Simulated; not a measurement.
Rock-salt BeS (model structure), treated with PBE-D3(BJ) (PAW).

Settings: plane-wave cutoff 500 eV, 16×16×16 k mesh, Fermi–Dirac smearing 0.05 eV, scalar-relativistic PAW data made under PBE.

Cell (relaxed at this level):

BeS has the cubic space group Fm-3m (No. 225), the rock salt structure, Pearson symbol cF8. Lattice parameters: a = b = c = 4.5649 Å, α = β = γ = 90.00°. Be on 4a sees 6 S at 2.282 Å (octahedral). S on 4b has 6 Be at 2.282 Å (octahedral). (Neighbours: up to the widest gap in distance over summed covalent radii, below 1.35, at either atom; cation-cation and far metal-metal contacts left out.)
(The calculation used a cell of 2 atoms; values per cell refer to that cell.)

Q: What does this level give for the band gap?

A: 
- band gap = 1.01 eV (on the SCF k mesh)

Note: the cell keeps the symmetry of its start, so it can be a saddle point.

The computed numbers hold no vibrational or temperature effects.

It cost roughly 13 core-seconds of CPU time.

A model structure was made by putting elements into a prototype or built by hand; it is no filed structure, need not be a known phase, and can be a saddle point held by its symmetry.
